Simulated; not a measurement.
Cell and atoms of amorphous In30O45:

```xyz
75
Lattice="9.6226 0.1888 0.0648 0.1888 10.2964 0.1062 0.0648 0.1062 10.4110" Properties=species:S:1:pos:R:3 pbc="T T T"
In     1.9048     0.7188     9.9583
In     5.3465     9.1191     4.2616
In     2.7004     7.4371     5.5063
In     5.0060     5.7396     3.3944
In     2.5638     0.7667     3.6122
In     5.6539     1.8159     2.6947
In     6.8069     7.2591     6.2359
In     9.2739     9.3219     4.4986
In     7.4132     7.6547     2.1747
In     0.8680     5.6561     2.9621
In     7.7746     0.3685     0.0837
In     4.4744     8.9603     0.9522
In     7.3564     4.3000     1.2969
In     6.0944     9.0915     8.7734
In     9.6292     2.0324     2.2130
In     5.1718     5.5846    10.0082
In     7.8203     3.8802     8.0496
In     5.0408     2.0861     9.2532
In     8.7064     6.9264     9.7584
In     0.5322     5.3807     6.4847
In     3.3474     0.1440     6.9541
In     7.6667     4.1974     4.6615
In     0.3599     8.9120     7.6955
In     0.3635     1.7122     6.2270
In     0.8454     8.6302     1.5590
In     3.0985     3.7941     1.5736
In     1.1707     4.0387     9.6316
In     3.7346     3.4701     5.6225
In     6.6350     0.9636     6.3969
In     2.6376     7.1875     9.1797
O      6.8435     0.8626     8.5764
O      5.2701     7.6907     2.4959
O      1.5968     0.3788     1.7075
O      7.9089     2.6865     6.2508
O      0.4781     7.5249     6.0410
O      8.6370     4.5282     9.9272
O      3.6813     2.5542     3.2154
O      2.6599     5.3165     6.1277
O      7.7482     2.8661     2.8368
O      6.2687     1.9240     0.6727
O      6.5687     9.0873     0.4316
O      4.6732     1.9485     7.0357
O      6.1759     0.7042     4.3758
O      7.8408     5.4432     6.5419
O      0.8244     6.1062     8.6474
O      0.9236     3.7747     1.5936
O      8.6001     9.6001     2.2909
O      4.2246    10.4569     9.4254
O      2.8722     2.6536    10.0794
O      3.3222     9.4997     5.0499
O      8.9122    10.3257     6.3933
O      9.4300     1.6455     0.0914
O      0.3771     0.8944     4.0623
O      2.6124     8.3926     7.4769
O      0.4188     3.4793     7.6180
O      9.4801     9.0450     9.8326
O      1.2573     7.8408     3.5457
O      2.4888     8.5583     0.3007
O      4.5421    10.3122     2.5620
O      5.8412     4.0253     8.7728
O      3.0069     5.3319    10.1453
O      4.7427     7.5243     9.4073
O      0.1402     4.5063     4.5429
O      5.6240     9.3978     6.7339
O      6.9254     6.2876     0.4207
O      7.2529     5.6336     3.0891
O      2.9488     5.4542     2.9408
O      4.8996     7.0893     5.1876
O      7.4318     8.2292     4.4499
O      9.4362     6.8946     1.4618
O      7.6827     7.8508     8.0620
O      5.1743     4.4201     1.4867
O      5.4989     4.1135     4.7168
O      1.3567     0.5264     7.8811
O      2.3884     1.8539     5.6051
```

Method: PBE, scalar-relativistic without spin-orbit coupling (plane waves to 420 eV, PAW).

It comes from a melt-quench run on a machine-learned potential (CHGNet), relaxed afterwards by DFT. O atoms were pushed apart under 1.9 Å during the dynamics, to hinder bonds among them. The hot cell started wider than the set density and was brought back towards it in steps. It is the lowest in DFT energy of 8 quenches. It is a model cell: composition and starting density were chosen by hand, and all elements were melted together. No dispersion term was used. Its density started from a set value of 6.70 and ended at 6.71 g/cm³. Cooling (nominally 53 K/ps over its main leg) ran many orders faster than in experiment, which tends to leave more defects and strain. Values belong to this one cell and scatter from quench to quench. Volume and shape were free in the relaxation.

Neighbours within In-In 3.12 Å, In-O 2.74 Å, O-O 1.58 Å count as bonded. Two cations that share two anions don't count as bonded, nor two that share one unless they lie closer than In-In 3.04 Å.

### Question
Give the coordination numbers, mean bond lengths and angles.

### Answer

| Quantity | Result |
|---|---|
| Mean coordination of In by anions | 5.83 (8 with 5, 19 with 6, 3 with 7) |
| Mean coordination of O | 3.89 (7 with 3, 36 with 4, 2 with 5) |
| Mean In-O bond | 2.230 Å (spread 0.110 Å, 175 counted) |
| Bond angle at In | mean 104.1°, spread 29.2° |
| Bond angle at O | mean 109.2°, spread 17.6° |

### Question
List the pairs of like atoms that count as bonded by the rules above.

### Answer
There are none by these rules.
